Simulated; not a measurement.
Mg2Ge under load (space group I4/mmm), r2SCAN with spin-orbit coupling, rigid bands. Condition of this run: biaxial stress xx = yy = 1 GPa (compression positive) (the target of the relaxation). Band gap 0.34 eV, N_c = 8.35e18 cm⁻³ and N_v = 1.26e19 cm⁻³ at 300 K, conductivity masses along z (a = (0.00, 3.16, 3.19) Å; b = (3.16, 0.00, 3.19) Å; c = (3.16, 3.16, 0.00) Å) of 0.227 mₑ (electrons) and 0.488 mₑ (holes). Take k_BT = 0.02585 eV.

Task: What thermal injection velocity √(2k_BT/πm) limits a ballistic channel along the direction named?

Result: 1.13e7 cm/s for electrons and 7.70e6 cm/s for holes, a ratio of √(m_h/m_e) = 1.47, for dilute carriers.

Task: Find the intrinsic carrier density and the intrinsic Fermi level.

Result: n_i = √(N_c N_v) exp(−E_g/2k_BT) = 1.03e19 × exp(−6.58) = 1.4e16 cm⁻³. The level lies (k_BT/2) ln(N_v/N_c) = 5 meV from mid-gap (positive towards the conduction band). Each 0.1 eV added to the gap lowers n_i by a factor of 6.9.

Rigid bands with the computed gap; masses take one relaxation time for all states.
